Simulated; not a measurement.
## K: tensor shear ε_xy = +2.00 %

Base system: K in the bcc (W type) structure (space group Im-3m, No. 229; a = 5.288 Å; relaxed with 0.1 eV smearing). Axes: x, y, z lie along the cube axes.

The change: a pure shear with ε_xy = ε_yx = 0.0200; the atoms relax in the strained cell.

Method: PBE, no spin-orbit coupling. Settings: 18×18×18 k-points, 0.1 eV Fermi–Dirac smearing.

```tsv
quantity	base	changed	shift
volume per atom	73.94 Å³	73.91 Å³	-0.03 Å³
space group	Im-3m (No. 229)	Fmmm (No. 69)	–
energy relative to the base (free energy F)	0 meV/atom	+1.0 meV/atom	+1.0 meV/atom
pressure (mean of the normal stresses, compression positive)	0.0 GPa	0.0 GPa	0.0 GPa
band gap	zero	zero	–
stress (xx, yy, zz, yz, xz, xy; compression positive)	–	(0.0, 0.0, 0.0, 0.0, 0.0, -0.1) GPa	–
```

No phonon test of stability was made.
